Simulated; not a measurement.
Ge on the Zn site (Ge_Zn) in zinc-blende ZnS: one set of geometries, relaxed with PBE, evaluated (PAW, plane waves to 420 eV, 500 eV under r2SCAN) with PBE, r2SCAN.

Details: 64-site cell; 2×2×2 shifted k-points; start: the Zn site; charged states image-corrected; energies good to tenths of an eV.

| quantity | PBE | r2SCAN |
|---|---|---|
| host gap (eV) | 2.01 | 2.56 |
| ε(+2/+1) above the VBM (eV) | 0.80 | 1.07 |
| ε(+1/0) above the VBM (eV) | 0.94 | 1.19 |
| largest moment on one atom at charge +1 (μB) | 0.16 | 0.17 |
| neutral formation energy against germanium, hcp Zn (eV) | 2.19 | 2.63 |

PBE narrows the gap by 0.55 eV against r2SCAN, the highest level run, and puts the levels shown 0.26 eV lower above the valence-band maximum on average (from the rounded values).

The program is a first-principles code.
